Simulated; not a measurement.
The parent structure is HgSe in the zinc blende structure (space group F-43m, No. 216).

```
CELL_PARAMETERS angstrom
      0.00000     3.03148     3.03148
      3.03148     0.00000     3.03148
      3.03148     3.03148     0.00000
ATOMIC_POSITIONS crystal
  Hg 0.00000 0.00000 0.00000
  Se 0.25000 0.25000 0.25000
```

Cartesian axes are those of the cell as printed.

All numbers come from LDA, PAW, 420 eV (no spin-orbit coupling).

Base values:

The shortest interatomic distance is 2.625 Å and the pressure is 0.0 GPa.

It is then changed as follows: uniaxial strain ε_zz = −1.00 %, all other strain components held at zero, atoms relaxed at fixed cell.

**Question.** Estimate the effect on the valley order, shortest interatomic distance, pressure and energy relative to the base.

**Answer.** The valley order (the lowest empty levels at Γ and L, energy above the highest filled level at Γ, named in the base's zone) comes out as Γ 0.03 eV; L along [1-11] 0.96 eV; the shortest interatomic distance shrinks by 0.0087 Å to 2.617 Å; the pressure (mean of the normal stresses, compression positive) goes from zero to 0.6 GPa; the energy rises by 0.6 meV/atom.

With Hg present, leaving out spin-orbit coupling can change the band edges. Whether these cells are dynamically stable was not tested. All final runs are without spin polarisation. The unstrained cell has no gap at this level: its highest filled and lowest empty bands touch at Γ. The 0.03 eV at Γ is the splitting of these levels by the strain, not a gap, and is smaller than the smearing width of 0.05 eV. Without spin-orbit coupling the raised p_z level falls away from Γ along x and crosses the rising p_x band close to Γ, so the strained cell is still a semimetal and Γ is not a true conduction-band minimum.
